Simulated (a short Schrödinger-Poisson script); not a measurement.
Stack: symmetric double-gate stack, ZrO2 on p-type Si(100), at 300 K.

```csv
layer,material,thickness (nm),Na (cm⁻³)
1,ZrO2,14.4,-
2,Si,3,6e16
3,ZrO2,14.4,-
```

The device is made up for the run: typed textbook-type constants, with dimensions and the other settings drawn at random. ZrO2: permittivity 25, conduction-band edge (eV) 1.45, gap (eV) 5.7, electron mass (mₑ) 0.3. Si: permittivity 11.7, conduction-band edge (eV) 0, gap (eV) 1.124, Nv at 300 K (cm⁻³) 3.1e19.

Channel valleys (confinement mass, in-plane density-of-states mass, number): Δ2 0.916, 0.19, 2; Δ4 0.19, 0.417, 4. At the gates, both at one voltage, the conduction-band edge of layer 1 lies 1.93 eV − eVg above the Fermi level of the channel. Gaps are held at their typed values at every temperature. Mesh 0.03 nm at interfaces.

Solved with a short Schrödinger-Poisson script written for these runs: 1D Poisson equation in equilibrium, electrons classical, Fermi-Dirac, parabolic valleys, classical holes, full ionisation, no traps, pinning or gate leakage.

The same stack at other levels of the model or other numerical settings:

```tsv
run	sheet density of all electrons at Vg = 1.9 V (cm⁻²)	sheet density of all electrons at Vg = 0.7 V (cm⁻²)	capacitance of both gates at Vg = 1.9 V (μF/cm²)	rough cost against the base
base	2.48e13	4.17e12	2.83	about 1
electrons treated as classical, Boltzmann	2.57e13	?	2.96	0.2
electrons treated as quantum, Hartree	?	?	2.62	3
mesh six times as coarse	2.46e13	4.12e12	2.80	0.3
```

Fill in the missing entries.


- electrons treated as quantum, Hartree, sheet density of all electrons at Vg = 0.7 V (cm⁻²): 2.94e12
- electrons treated as classical, Boltzmann, sheet density of all electrons at Vg = 0.7 V (cm⁻²): 4.25e12
- electrons treated as quantum, Hartree, sheet density of all electrons at Vg = 1.9 V (cm⁻²): 2.16e13

The classical rows ignore confinement, and Boltzmann statistics overrate the density once the band edge passes the Fermi level.
